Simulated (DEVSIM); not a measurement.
Device: TiN/Ta2O5/n-Ge capacitor, at 400 K.

Layer 1 from the left is Ta2O5, thickness (nm) 4.40. Layer 2 from the left is Ge, thickness (nm) 16000, Nd (cm⁻³) 1.4e15.

Metal gate on the left, work function 4.7 eV. Fixed charge at the semiconductor interface -2e10 cm⁻² (in units of +e); no interface traps.

The device is made up for the run: typed textbook-type constants, with dimensions and the other settings drawn at random. Values at 300 K; Nc and Nv go as T^1.5, mobilities as T to minus their exponent, the gap by Varshni's rule with the affinity fixed.

Ta2O5: gap (eV) 4.4, affinity (eV) 3.3, permittivity 24. Ge: gap (eV) 0.664, affinity (eV) 4, permittivity 16, Nc (cm⁻³) 1.04e19, Nv (cm⁻³) 6e18, Varshni α (eV/K) 0.000477, Varshni β (K) 235.

Model (solved in DEVSIM): 1D Poisson equation in equilibrium, Boltzmann statistics, complete ionisation; no quantum confinement or tunnelling. Metal contacts follow the ideal Schottky-Mott rule: no Fermi-level pinning, no interface dipoles.

Task: What does the simulation give for the flat-band voltage, the threshold voltage (band bending 2φF)?

Result: flat-band voltage 0.40 V; threshold voltage (band bending 2φF) 0.36 V.
